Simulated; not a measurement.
Take V$_{3}$Ge in the A15 (Cr3Si type) structure (space group Pm-3n, No. 223; weakly magnetic (sensitive to the mesh)) as the base.

```
CELL_PARAMETERS angstrom
      4.73802     0.00000     0.00000
      0.00000     4.73802     0.00000
      0.00000     0.00000     4.73802
ATOMIC_POSITIONS crystal
  V  0.50000 0.25000 0.00000
  V  0.50000 0.75000 0.00000
  V  0.25000 0.00000 0.50000
  V  0.75000 0.00000 0.50000
  V  0.00000 0.50000 0.25000
  V  0.00000 0.50000 0.75000
  Ge 0.50000 0.50000 0.50000
  Ge 0.00000 0.00000 0.00000
```

Cartesian axes are those of the cell as printed.

All numbers come from Kohn–Sham DFT with the r2SCAN functional, run with PAW and 500 eV plane waves, no SOC, earlier PAW set.

Strains are applied to the cell and any free atomic positions relax; under biaxial strain the out-of-plane vector relaxes too.

One change was made to it. Results:

The energy stays essentially unchanged; the band gap remains zero; the pressure (mean of the normal stresses, compression positive) remains 0.0 GPa.

What was done to the base?
(A) tensor shear ε_yz = +1.52 %
(B) tensor shear ε_xz = −0.52 %
(C) isotropic strain +1.74 %
(D) biaxial strain −1.71 %, plane normal [110], relaxed out of plane

B, tensor shear ε_xz = −0.52 %. For comparison, the energy relative to the base in the other runs: tensor shear ε_yz = +1.52 % gives +2.2 meV/atom; biaxial strain −1.71 %, plane normal [110], relaxed out of plane gives +7.0 meV/atom; isotropic strain +1.74 % gives +21 meV/atom.

The magnetic state is the one reached from the starting moments; the real material's order can differ, and small cells can't hold many antiferromagnetic ones. Without a gap, meshes like the base's 10×10×10 leave anisotropic stresses uncertain by several tenths of a GPa, and small strain energies with them. Stability against distortions was not tested.
